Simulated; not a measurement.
Consider interstitial Cu in rhombohedral GeTe, charge state +1. Level of theory: PBE, PAW (plane waves to 420 eV).

Cell of 54 host sites held at the relaxed PBE lattice; one k-point at (0.125, 0.250, 0.250); Fermi-Dirac width 0.01 eV, spin-restricted; finite-size errors left in. Static, classical nuclei. Spin-orbit coupling is left out. The charge state is imposed; whether it is stable for some Fermi level was not computed. Sites that were not tried may lie lower. The start lies 0.081 eV above the lowest site run (PBE).

Barriers: single points on a 2×2×2 k-point mesh shifted by half a step along c at the bands' geometries (they differ from the bands' own by up to 0.07 eV, and are uncertain by about as much).

Relaxed starting cell (atoms counted from 1):

```xyz
55
Lattice="12.6794 0.0000 0.0000 -6.3397 10.9807 0.0000 0.0000 0.0000 10.9228" Properties=species:S:1:pos:R:3 pbc="T T T"
Ge     2.1962     1.2354     1.0683
Ge     0.0204     4.9020     1.0871
Ge    -2.0679     8.5411     1.1050
Ge     6.3725     1.2253     1.1058
Ge     4.2777     4.9117     1.0747
Ge     2.1287     8.5357     1.1039
Ge    10.5210     1.2456     1.0802
Ge     8.4880     4.8971     1.0802
Ge     6.3667     8.4665     1.0566
Te    -0.0107    -0.0171     2.4435
Te    -2.1312     3.6496     2.5901
Te    -4.2448     7.2989     2.5841
Te     4.2230    -0.0140     2.6028
Te     2.1011     3.6553     2.5767
Te    -0.0134     7.3087     2.6053
Te     8.4291    -0.0188     2.6057
Te     6.3269     3.6503     2.5831
Te     4.2089     7.2969     2.5885
Ge     0.0917     2.6713     4.6025
Ge    -2.0873     6.1074     4.7575
Ge    -4.0663     9.7179     4.6875
Ge     4.3014     2.4686     4.6887
Ge     2.1439     6.1022     4.7600
Ge     0.0171     9.7596     4.7701
Ge     8.4562     2.4535     4.7030
Ge     6.3739     6.0900     4.7124
Ge     4.0939     9.6834     4.7261
Te     2.1485     1.2277     6.2138
Te    -0.0159     4.8966     6.2669
Te    -2.0983     8.4982     6.2920
Te     6.3200     1.2149     6.2298
Te     4.2243     4.8662     6.2234
Te     2.0433     8.4853     6.3006
Te    10.4723     1.1756     6.2554
Te     8.4353     4.8633     6.2273
Te     6.3108     8.5328     6.2151
Ge     0.0186     0.0054     8.4194
Ge    -2.0856     3.6592     8.3923
Ge    -4.2053     7.3301     8.3849
Ge     4.2446    -0.0024     8.3833
Ge     2.1304     3.6677     8.4026
Ge     0.0142     7.3283     8.4292
Ge     8.4807     0.0003     8.3843
Ge     6.3650     3.6487     8.3714
Ge     4.2452     7.3302     8.3840
Te    -0.0163     2.4372     9.8899
Te    -2.1510     6.0793     9.8907
Te    -4.2419     9.7456     9.8854
Te     4.2131     2.4231     9.8723
Te     2.1069     6.0831     9.8919
Te    -0.0298     9.7473     9.8871
Te     8.4260     2.4157     9.8766
Te     6.3161     6.0788     9.8772
Te     4.2035     9.7422     9.8848
Cu    -0.0292     0.1624     5.0433
```
Cell charge +1.

End state 1 differs by these moves (Å; atoms that move under 0.08 Å are left out):

| atom | element | Δx | Δy | Δz |
|---|---|---|---|---|
| 9 | Ge | 0.00 | 0.07 | 0.06 |
| 10 | Te | 0.00 | 0.01 | 0.15 |
| 19 | Ge | -0.05 | -0.18 | 0.14 |
| 21 | Ge | -0.09 | 0.03 | 0.04 |
| 22 | Ge | 0.05 | 0.01 | -0.07 |
| 25 | Ge | -0.06 | 0.03 | -0.09 |
| 26 | Ge | -0.01 | -0.10 | -0.11 |
| 27 | Ge | 0.12 | 0.05 | 0.02 |
| 28 | Te | 0.06 | 0.06 | -0.01 |
| 34 | Te | -0.04 | 0.11 | -0.04 |
| 36 | Te | 0.02 | -0.15 | 0.01 |
| 37 | Ge | -0.01 | -0.02 | 0.27 |
| 55 | Cu | 0.01 | -0.18 | 1.25 |

**Question.** Estimate the forward and backward barriers to end state 1 that PBE, PAW returns for this input.

**Answer.** forward 0.047 eV, backward 0.13 eV; at the saddle point atom 55 has neighbours Ge at 2.69, Ge at 2.72, Ge at 2.79, Ge at 2.84; 2 Te at 2.61, Te at 2.68, Te at 2.99 Å. The program found a first-order saddle point.
